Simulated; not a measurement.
Te on the S site in monolayer 1H MoS2. Level of theory: PBE, PAW (plane waves to 420 eV).

The input as run:

Input:
```yaml
crystal:
  lattice:
    - [12.738611623, 0.0, 0.0]
    - [-6.3693058115, 11.0319612744, 0.0]
    - [0.0, 0.0, 20.0]
  atoms:
    - { symbol: Mo, position: [0.0819895566, 0.1685852499, 0.501556955] }
    - { symbol: Te, position: [0.1671397292, 0.083461033, 0.6001796804] }
    - { symbol: S, position: [0.1671327675, 0.08345464, 0.426653658] }
    - { symbol: Mo, position: [0.0837215358, 0.4174058303, 0.4986537179] }
    - { symbol: S, position: [0.1674798233, 0.3373103072, 0.5780555791] }
    - { symbol: S, position: [0.1671868632, 0.3326863712, 0.4217612744] }
    - { symbol: Mo, position: [0.0837206164, 0.6660888042, 0.4986509628] }
    - { symbol: S, position: [0.1672261954, 0.5835032748, 0.5768025564] }
    - { symbol: S, position: [0.1674220265, 0.5835969409, 0.4203159755] }
    - { symbol: Mo, position: [0.0819973556, 0.9131801022, 0.5015569909] }
    - { symbol: S, position: [0.1674750678, 0.8299372602, 0.5780569805] }
    - { symbol: S, position: [0.1671822777, 0.8342698638, 0.4217549525] }
    - { symbol: Mo, position: [0.3374074939, 0.1686007354, 0.5015566745] }
    - { symbol: S, position: [0.4206325638, 0.0830972605, 0.5780514188] }
    - { symbol: S, position: [0.4163016679, 0.0833913682, 0.4217615452] }
    - { symbol: Mo, position: [0.3341389242, 0.417475626, 0.499754054] }
    - { symbol: S, position: [0.4206418083, 0.3373218516, 0.5780584583] }
    - { symbol: S, position: [0.4163065379, 0.3326978442, 0.4217556808] }
    - { symbol: Mo, position: [0.3339106999, 0.6668455881, 0.498700832] }
    - { symbol: S, position: [0.4177182042, 0.5846468313, 0.5771937753] }
    - { symbol: S, position: [0.4168376165, 0.5828828936, 0.4207874542] }
    - { symbol: Mo, position: [0.3341327471, 0.9164348614, 0.4997511714] }
    - { symbol: S, position: [0.4177152743, 0.8328490394, 0.5771942981] }
    - { symbol: S, position: [0.4168408868, 0.8337335775, 0.4207860969] }
    - { symbol: Mo, position: [0.5844879099, 0.1668496755, 0.4986513018] }
    - { symbol: S, position: [0.6670731262, 0.0833468991, 0.5768065813] }
    - { symbol: S, position: [0.6669719916, 0.0831438141, 0.4203141377] }
    - { symbol: Mo, position: [0.5844869277, 0.417415478, 0.4986516244] }
    - { symbol: S, position: [0.6678659731, 0.3338223444, 0.5766013522] }
    - { symbol: S, position: [0.6669290514, 0.333354739, 0.4202771861] }
    - { symbol: Mo, position: [0.5837249353, 0.6668403888, 0.4987016648] }
    - { symbol: S, position: [0.667071067, 0.5835028907, 0.5768046166] }
    - { symbol: S, position: [0.6669697503, 0.5836013374, 0.4203130525] }
    - { symbol: Mo, position: [0.5837254466, 0.9166636844, 0.4987039492] }
    - { symbol: S, position: [0.665926049, 0.8328518173, 0.577192038] }
    - { symbol: S, position: [0.6676878087, 0.8337358375, 0.4207914409] }
    - { symbol: Mo, position: [0.8331607954, 0.1668395795, 0.4986516761] }
    - { symbol: S, position: [0.9132688713, 0.0831044926, 0.5780566145] }
    - { symbol: S, position: [0.9178959467, 0.0833938003, 0.4217559662] }
    - { symbol: Mo, position: [0.833784319, 0.4167792719, 0.498305834] }
    - { symbol: S, position: [0.916742282, 0.3338150758, 0.5766003131] }
    - { symbol: S, position: [0.9172158368, 0.3333495705, 0.4202810911] }
    - { symbol: Mo, position: [0.8331613696, 0.6660905803, 0.49865013] }
    - { symbol: S, position: [0.9167467582, 0.5827018935, 0.5765992841] }
    - { symbol: S, position: [0.9172146734, 0.5836365972, 0.4202786027] }
    - { symbol: Mo, position: [0.833101586, 0.9164437411, 0.4997532224] }
    - { symbol: S, position: [0.9132736388, 0.829946452, 0.578052969] }
    - { symbol: S, position: [0.9178968874, 0.8342815027, 0.4217616817] }
basis:
  ecutwfc: 420
  ecutrho_ratio: 4
  xc_grid: 2
kpoints:
  mp_grid: { grid: [3, 3, 1] }
hamiltonian:
  xc: pbe
  dispersion: none
  pseudopotentials: { kind: paw }
scf:
  n_extra_bands: 17
  occupations: { method: fermi_dirac, width: 0.01 }
checkpoint:
  read: qp0m0.run
  write: qp0m0.mesh.run
  write_every: 1000
  write_wavefunctions: false
output:
  forces: true
  eigenvalues: true
  eigenstates:
    kpoints:
      - [0.0, 0.0, 0.0]
    e_range: [-2.7, 2.7]
    localisation: true
```

Program output, shortened and rounded:

```
WARN the atoms were moved onto the symmetric positions of the space group found under crystal.symmetry.tolerance 1.0e-5 (fractional …
WARN at least one further symmetry operation maps every atom of the structure, as the run holds it, onto an atom to within 2.29e-5 (fractional), and is not …
WARN checkpoint.read: the run can stay near the saved state's solution: 43 site(s) moved relative to the saved geometry (max |Δs| = 8.488e-6 fractional) …
WARN dft: RAYON_NUM_THREADS=8 ignored (pool sized by the plan → 8); use --threads N
Pseudopotentials: kind: paw
Pseudopotential: Mo, paw, valence charge 14
Pseudopotential: Te, paw, valence charge 16
Pseudopotential: S, paw, valence charge 6
Functional definition: PBE
density extrapolation: transplant  |δρ|_rms = 2.404e-2 e/Å³  SAD shift = 3.878e-5 e/Å³
Crystal: 48 atoms, lattice volume = 2810.637 Å³
Basis set: ecut = 420 eV, 55003 PW (Γ), exchange–correlation on 180×180×270 points (8 copies of the dense FFT grid, shifted against one another)
Bands: 230, of which v1, the nominal top of the filled ones, is band 213 counted from 1 (212 counted from 0)
Symmetry: 2 space group operations
Space group: Cm (ITA 8), of the structure as read, at distance tolerance 1.4e-4 Å
k-points: 4 of 9 (time reversal used)
Initial density: read from a saved state, or passed on in memory by an earlier SCF of this step, an earlier step, the calling program or the single point that …
Initial wavefunctions: pseudopotential atomic-orbital guess
Eigensolver: davidson
Functional: x = pbe(κ = 0.804, μ = 0.219515), c = pbe(β = 0.066725)
iter 1 solved again at ethr=2.75e-7 eV; its pass at ethr=3.10e-3 eV (dr2=1.17e-3 eV) is discarded
SCF iter   1: F=—  HF=-114281.944740 eV  |F-HF|=—  |Δ(HF+E_count)|=         —  Δρ=1.71e-6  dr2=7.79e-8  ethr=2.75e-7  ⟨swp⟩=4.0  Hψ=7530  notcnv=0
all-band conjugate gradients solve this SCF's bands
preconditioner: auto → Resta (q_TF=auto, 1.992 Å⁻¹)
SCF iter   2: F=—  HF=-114281.943119 eV  |F-HF|=—  |Δ(HF+E_count)|=   1.62e-3  Δρ=1.31e-6  dr2=9.36e-8  ethr=1.83e-11  ⟨swp⟩=9.8  Hψ=5303  notcnv=0
SCF iter   3: F=-114281.943119 eV  HF=-114281.943119 eV  |F-HF|=2.33e-9  |Δ(HF+E_count)|=   2.05e-9  Δρ=7.97e-7  dr2=2.23e-8  ethr=1.83e-11  ⟨swp⟩=2.0  Hψ=2987  notcnv=0
SCF 1 converged in 3 iterations: F = -114281.943119 eV  dr2 = 2.23e-8
NSCF: frozen V_eff on 1 k-points
SCF converged after 3 iterations
Stability not checked: this state was not tested for a lower state beside it, because too few of the mixer's solves of this state at the end of the SCF gave a …
Free energy (F): -114281.943119 eV
Harris-Foulkes:  -114281.943119 eV  (|F-HF|=2.33e-9)
Internal energy: -114281.943119 eV  (E = F + TS)
E sigma→0 (E₀):  -114281.943119 eV
Fermi energy:    -0.028084 eV
--- Per-component energies (eV) ---
  E_band       = -7469.471766
  E_kinetic    = 10557.451914
  E_local      = -265022.921352  (includes V_loc(G=0)·N_el)
  E_nonlocal   = 2847.283350
  E_hartree    = 126732.821033
  E_xc         = -6077.574864
  E_vxc        = -6488.677014  (∫ρ·V_xc dr)
  E_paw        = -74486.323939  (= ΣΔE_a)
  E_vpaw       = -2828.254439  (= ΣTr[D̂ρ^β])
  E_aug_tail   = 0.000494  (compensation charges beyond the density's cutoff)
  E_ewald      = 91167.320246
  E_smearing   = -0.000000  (= −TS)
  E_closure    = 0.000000  (closes the sum)
  Σ components = -114281.943119   (vs F -114281.943119, Δ=0.00e0)
  [band-id]    e_kinetic+e_local+e_nonlocal+2·e_hartree+e_vxc+e_vpaw+e_augmentation_tail = -7469.474982   (vs E_band -7469.471766, Δ=-3.22e-3)
--- Forces (eV/Å), atoms counted from 1 ---
  atom   1  Mo    -0.00415687     0.00246745    -0.00300653
  atom   2  Te    -0.00056413    -0.00032570     0.01433750
  atom   3  S     -0.00001066    -0.00000615    -0.00875091
  atom   4  Mo     0.00092975     0.00013229     0.00036697
  atom   5  S      0.00398624    -0.00690724     0.00025162
  atom   6  S     -0.00004778    -0.00086831     0.00073371
  atom   7  Mo     0.00057944     0.00073905     0.00036697
  atom   8  S     -0.00074809    -0.00043191    -0.00005214
  atom   9  S     -0.00050871    -0.00029370    -0.00060248
  atom  10  Mo     0.00005844    -0.00483368    -0.00300653
  atom  11  S     -0.00398873     0.00690580     0.00025162
  atom  12  S     -0.00077586     0.00039278     0.00073371
  atom  13  Mo     0.00371336     0.00214391    -0.00328301
  atom  14  S     -0.00800698     0.00006087     0.00040005
  atom  15  S     -0.00083445     0.00066312     0.00054989
  atom  16  Mo    -0.00021653    -0.00017559    -0.00114349
  atom  17  S     -0.00395078    -0.00696468     0.00040005
  atom  18  S      0.00015706    -0.00105422     0.00054989
  atom  19  Mo    -0.00037173    -0.00021462    -0.00025066
  atom  20  S      0.00021840    -0.00110273    -0.00059584
  atom  21  S     -0.00001269    -0.00143172     0.00099936
  atom  22  Mo    -0.00026034    -0.00009973    -0.00114349
  atom  23  S     -0.00084579     0.00074051    -0.00059584
  atom  24  S     -0.00124625     0.00070487     0.00099936
  atom  25  Mo    -0.00115716    -0.00064965     0.00048257
  atom  26  S      0.00017626     0.00051893    -0.00051035
  atom  27  S      0.00020211     0.00053682    -0.00036973
  atom  28  Mo    -0.00114119    -0.00067731     0.00048257
  atom  29  S      0.00145167     0.00083812    -0.00070232
  atom  30  S     -0.00021228    -0.00012256     0.00103758
  atom  31  Mo     0.00035076     0.00057424    -0.00038317
  atom  32  S      0.00053754    -0.00010682    -0.00051035
  atom  33  S      0.00056596    -0.00009338    -0.00036973
  atom  34  Mo     0.00067268     0.00001665    -0.00038317
  atom  35  S      0.00104313     0.00060225    -0.00023608
  atom  36  S      0.00125491     0.00072453     0.00049621
  atom  37  Mo     0.00063643     0.00016395     0.00061606
  atom  38  S      0.00774422    -0.00082820     0.00045845
  atom  39  S      0.00022613    -0.00002573     0.00059863
  atom  40  Mo     0.00036138     0.00020864    -0.00014898
  atom  41  S     -0.00110506     0.00079332    -0.00053999
  atom  42  S      0.00053009    -0.00036724     0.00067262
  atom  43  Mo     0.00046020     0.00046920     0.00061606
  atom  44  S      0.00013451    -0.00135367    -0.00053999
  atom  45  S     -0.00005300     0.00064269     0.00067262
  atom  46  Mo     0.00097718     0.00056417    -0.00100921
  atom  47  S      0.00315487     0.00712079     0.00045845
  atom  48  S      0.00009079     0.00020870     0.00059863
  max |Σ_I F_I| component: 2.86e-6 eV/Å
--- Band table (eV) ---
  k-point 0: bands = [bands 202 to 223 of 230] ["-1.5729", "-1.5729", "-1.4966", "-1.4948", "-1.4947", "-1.4000", "-1.3880", "-1.3548", "-1.3547", "-1.2869", "-1.2868", "-0.8962", "1.1566", "1.1567", "1.2622", "1.2777", "1.2779", "1.2792", "1.2933", "1.2933", "1.2970", "1.3071"]
  k-point 1: bands = [bands 202 to 223 of 230] ["-1.5755", "-1.5307", "-1.4191", "-1.4106", "-1.3524", "-1.3466", "-1.3367", "-1.2569", "-1.1584", "-1.0559", "-1.0442", "-0.9405", "1.0312", "1.0407", "1.1043", "1.1269", "1.1712", "1.1897", "1.1961", "1.2314", "1.3072", "1.3395"]
  k-point 2: bands = [bands 202 to 223 of 230] ["-1.5756", "-1.5307", "-1.4190", "-1.4106", "-1.3523", "-1.3465", "-1.3368", "-1.2569", "-1.1585", "-1.0558", "-1.0442", "-0.9405", "1.0312", "1.0407", "1.1043", "1.1269", "1.1711", "1.1898", "1.1961", "1.2314", "1.3071", "1.3395"]
  k-point 3: bands = [bands 202 to 223 of 230] ["-1.6153", "-1.6093", "-1.5961", "-1.4618", "-1.4213", "-1.1751", "-1.1499", "-1.1472", "-1.0835", "-1.0655", "-1.0612", "-0.8675", "0.8110", "1.0067", "1.0316", "1.0373", "1.2049", "1.2323", "1.2586", "1.2679", "1.3049", "1.3069"]
```
